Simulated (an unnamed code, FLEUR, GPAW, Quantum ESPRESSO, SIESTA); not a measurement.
Be3N2 (R3m, 5 atoms in the cell) computed with different codes at matched settings

Self-consistent single point.

```
Be3N2
1.0
    1.41980     0.81973     4.86622
   -1.41980     0.81973     4.86622
    0.00000    -1.63945     4.86622
Be N
3 2
Direct
  0.85900   0.85900   0.85900
  0.31769   0.31769   0.31769
  0.08881   0.08881   0.08881
  0.20416   0.20416   0.20416
  0.70844   0.70844   0.70844
```

Shared settings, as the unnamed code writes them: kpoints.mp_grid.grid = 9 9 9; scf.occupations.method = fixed. Potentials and cutoffs stand in the table.

```
code                                                                                                                                      model  pressure (GPa)  largest force (eV/Å)  gap on the mesh (eV)           cutoff
----------------  -----------------------------------------------------------------------------------------------------------------------------  --------------  --------------------  --------------------  ---------------
unnamed                                                                                                         PBEsol, PAW files made with PBE           -1.65                 0.037                 2.836          default
Quantum ESPRESSO                                                                           PBEsol, SSSP 1.1.2 efficiency (PBE) pseudopotentials            0.10                 0.032                 2.813            45 Ry
GPAW                                                                                      PBEsol, GPAW PAW datasets PBEsol (made by gpaw-setup)               –                 0.032                 2.838           900 eV
FLEUR                                                                           PBEsol, all-electron FLAPW (FLEUR), scalar-relativistic valence               –                 0.043                 2.853  Kmax 4.1 1/bohr
SIESTA            GGA PBEsol, numerical atomic orbitals TZP, PseudoDojo PBEsol standard norm-conserving potentials (rewritten from UPF to PSML)           -0.97                 0.192                 2.861      grid 350 Ry
```

Size of the force on each atom (eV/Å): Sizes of forces hide their directions.

```csv
code,Be1,Be2,Be3,N4,N5
unnamed code,0.009,0.037,0.036,0.004,0.004
Quantum ESPRESSO,0.007,0.032,0.027,0.008,0.009
GPAW,0.003,0.032,0.030,0.004,0.005
FLEUR,0.019,0.043,0.036,0.008,0.022
SIESTA,0.059,0.192,0.152,0.001,0.034
```

A dash marks a value that a program does not give, or that is left out as unsure.

Gaps are read on the mesh.

The spread over the programs that give each value: pressure within 1.75 GPa; largest force within 0.160 eV/Å; gap on the mesh within 0.048 eV.

SIESTA uses small atom-centred bases, whose incompleteness enters pressures, forces and empty levels differently from a plane-wave cutoff. FLEUR treats all electrons, but the usual bases taken here (sphere radii, linearisation, local orbitals, empty states) were not tested for convergence, so the values are no reference for the others. The unnamed code's pressure is given at a fixed set of plane waves, as the other plane-wave codes print theirs; with its correction for the finite basis it is -1.35 GPa (the shift of 0.31 GPa shows how far the cutoff is from converged). The pressure of GPAW is left out: its cutoff lies under the one at which its stress was checked. In the force vectors, SIESTA (by 0.160) lies more than 0.08 eV/Å from the median of the plane-wave programs.

The starting cell comes from a database of computed structures (which also holds hypothetical and non-ambient phases and stackings), without a prior relaxation at this level.

Left out of this page: ABINIT (with a known weakness of the program); CP2K (unsound by tests on forces, stress, charge or solver warnings).

Keys are those of the unnamed code.
